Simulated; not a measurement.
**A computed series for MgSe: response to strain**

Start from MgSe in the rock salt structure (space group Fm-3m, No. 225).

```yaml
crystal:
  lattice:
    - [0.00000, 2.75402, 2.75402]
    - [2.75402, 0.00000, 2.75402]
    - [2.75402, 2.75402, 0.00000]
  atoms:
    - { symbol: Mg, position: [0.00000, 0.00000, 0.00000] }
    - { symbol: Se, position: [0.50000, 0.50000, 0.50000] }
```

Cartesian axes are those of the cell as printed.

Strains are applied to the cell and any free atomic positions relax.

Level of theory: PBE (PAW; 420 eV plane waves; spin-orbit coupling left out).

Candidates:
(a) tensor shear ε_xy = +0.86 %
(b) tensor shear ε_xy = +1.43 %
(c) tensor shear ε_xy = +1.71 %

Notes on the quantities. energy relative to the base: free energy F.

Task: Order them by energy relative to the base, highest first.

Result: (c) tensor shear ε_xy = +1.71 % (+3.2 meV/atom), (b) tensor shear ε_xy = +1.43 % (+2.3 meV/atom), (a) tensor shear ε_xy = +0.86 % (+0.8 meV/atom)

No phonon test of stability was made.
